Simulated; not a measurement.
**A computed series for BP: response to strain**

Take BP in the zinc blende structure (space group F-43m, No. 216) as the base.

```
BP
1.0
    0.00000     2.27424     2.27424
    2.27424     0.00000     2.27424
    2.27424     2.27424     0.00000
P B
1 1
Direct
  0.75000   0.75000   0.75000
  0.00000   0.00000   0.00000
```

Cartesian axes are those of the cell as printed.

Strains are applied to the cell and any free atomic positions relax; under biaxial strain the out-of-plane vector relaxes too; under stress the whole cell relaxes.

Level of theory: PBE, without spin-orbit coupling.

Notes on the quantities. energy relative to the base: free energy F; pressure: mean of the normal stresses, compression positive.

```tsv
variant	band gap	energy relative to the base	pressure
base	1.25 eV	0 meV/atom	-0.01 GPa
biaxial strain −1.00 %, plane normal [001], relaxed out of plane	1.12 eV	+2.9 meV/atom	2.63 GPa
isotropic strain −3.43 %	1.09 eV	+69 meV/atom	20.65 GPa
isotropic strain −2.49 %	?	?	?
isotropic strain −1.87 %	1.17 eV	+20 meV/atom	10.20 GPa
isotropic strain +2.15 %	1.34 eV	+23 meV/atom	-9.15 GPa
isotropic strain +4.57 %	1.43 eV	+98 meV/atom	-16.75 GPa
uniaxial strain ε_xx = −1.91 %	0.93 eV	+4.6 meV/atom	3.23 GPa
uniaxial strain ε_yy = −0.20 %	1.22 eV	0.0 meV/atom	0.32 GPa
uniaxial stress, 5 GPa compression along z	0.95 eV	+3.0 meV/atom	–
```

Q: Complete the table.

A: 
- isotropic strain −2.49 %, band gap: 1.14 eV
- isotropic strain −2.49 %, energy relative to the base: +36 meV/atom
- isotropic strain −2.49 %, pressure: 14.13 GPa

Beyond what the load breaks, stability against distortions was not tested.
